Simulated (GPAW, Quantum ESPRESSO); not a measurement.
A Quantum ESPRESSO input for a self-consistent single point of HgS (P1, 6 atoms in the cell) (DFT, PBE, plane waves, GBRV 1.5 ultrasoft (PBE) pseudopotentials):

```fortran
&CONTROL
    calculation = 'scf',
    prefix = 'HgS',
    outdir = './tmp',
    pseudo_dir = './',
    tprnfor = .true.,
    tstress = .true.,
/
&SYSTEM
    ibrav = 0,
    nat = 6,
    ntyp = 2,
    ecutwfc = 40,
    ecutrho = 200,
    occupations = 'fixed',
    nbnd = 31,
/
&ELECTRONS
    conv_thr = 1.0d-9,
/
ATOMIC_SPECIES
Hg   200.5920  hg_pbe_v1.uspp.F.UPF
S     32.0600  s_pbe_v1.4.uspp.F.UPF
ATOMIC_POSITIONS {alat}
Hg    0.2431450000    0.0125937400    1.4674484648
Hg   -0.1257115000    0.2007767097    0.7380056661
Hg    0.3850540000    0.6560280285   -0.0034620995
S     0.5582065000   -0.0049389423    0.3605048526
S    -0.2814335000    0.4722635200    1.8375939667
S     0.2207385000    0.3953275635    1.0987942612
K_POINTS {automatic}
5 5 2  0 0 0
CELL_PARAMETERS {angstrom}
   4.4307100000     0.0000000000     0.0000000000
  -2.2153550000     3.8371070000     0.0000000000
   0.0000000000     0.0000000000     9.7455900000
```

Translate this input to GPAW.

This is the input that was run; spellings and numerical settings could be chosen otherwise.

```python
from ase import Atoms
from ase.units import GPa
from gpaw import GPAW

atoms = Atoms(['Hg', 'Hg', 'Hg', 'S', 'S', 'S'],
              cell=[[4.430710, 0.000000, 0.000000],
                    [-2.215355, 3.837107, 0.000000],
                    [0.000000, 0.000000, 9.745590]],
              scaled_positions=[[0.250416, 0.014542, 0.667157],
                                [-0.009793, 0.231837, 0.335525],
                                [0.763812, 0.757516, -0.001574],
                                [0.555355, -0.005703, 0.163899],
                                [-0.008772, 0.545323, 0.835439],
                                [0.448981, 0.456485, 0.499553]],
              pbc=True)

calc = GPAW(mode={'name': 'pw', 'ecut': 550},
            xc='PBE',
            kpts={'size': (5, 5, 2), 'gamma': True},
            occupations={'name': 'fermi-dirac', 'width': 0.0},
            nbands=-6,
            convergence={'density': 1e-05, 'bands': -4},
            symmetry={'symmorphic': False, 'tolerance': 0.0005},
            maxiter=150)

atoms.calc = calc

energy = atoms.get_potential_energy()
print('Energy (eV):', round(energy, 6))
forces = atoms.get_forces()
print('Forces (eV/Ang):')
print(forces.round(5))
stress = atoms.get_stress()
print('Stress (GPa, Voigt):', (stress / GPa).round(4))
```

Basis, cutoffs, solver keys and any potentials are the target program's own. This input uses DFT PBE, plane waves, GPAW PAW datasets PBE (gpaw-data 1.0.1).

The starting cell comes from a database of computed structures (which also holds hypothetical and non-ambient phases and stackings), without a prior relaxation at this level. For this run, on top of that: atoms moved at random.
